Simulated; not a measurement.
**How well does each level of theory give the enthalpy of formation of A15 Cr3Si?**

Reference value: -0.282 ± 0.01 eV/atom (measured, 298 K, copied from a table, unchecked, not corrected to a static lattice; as tabulated in Wang et al. (2021), doi:10.1038/s41598-021-94550-5).

Problem. What do PBE, RPBE, PBE-D3(BJ), rVV10, r²SCAN and r²SCAN+rVV10 give, and how far is each from the reference?

Solution. 
| level (code) | value (eV/atom) | difference (eV/atom) |
|---|---|---|
| PBE | -0.339 | -0.057 |
| RPBE | -0.305 | -0.023 |
| PBE-D3(BJ) | -0.408 | -0.126 |
| rVV10 | -0.288 | -0.006 |
| r²SCAN | -0.155 | +0.127 |
| r²SCAN+rVV10 | -0.180 | +0.102 |

Once the reference is moved by up to 0.100 eV/atom (a margin picked here for doubts on the reference and the settings, and for temperature and zero-point motion) and values within 0.010 eV/atom count as equal, the nearest can be rVV10 (-0.006 eV/atom), RPBE (-0.023 eV/atom), PBE (-0.057 eV/atom), r²SCAN+rVV10 (+0.102 eV/atom) or PBE-D3(BJ) (-0.126 eV/atom). Within the reference's own bar: rVV10.

The reference isn't brought to a static lattice, while the calculations are for one, so the differences are not the levels' errors alone.  Cr3Si is run without spin polarisation at every level, against antiferromagnetic bcc chromium, so a magnetic state of Cr3Si can have been missed. r²SCAN: the chromium that serves as reference has a cell well above its measured volume. Each level is taken at its own relaxed cell. The cutoff differs between levels (520 eV for PBE, 560 eV for r²SCAN). The program's density-functional and Hartree–Fock values are scalar-relativistic unless marked +SOC, with PAW data made under PBE.

Differences are worked out from the printed values.

The program is a code for electronic structure.
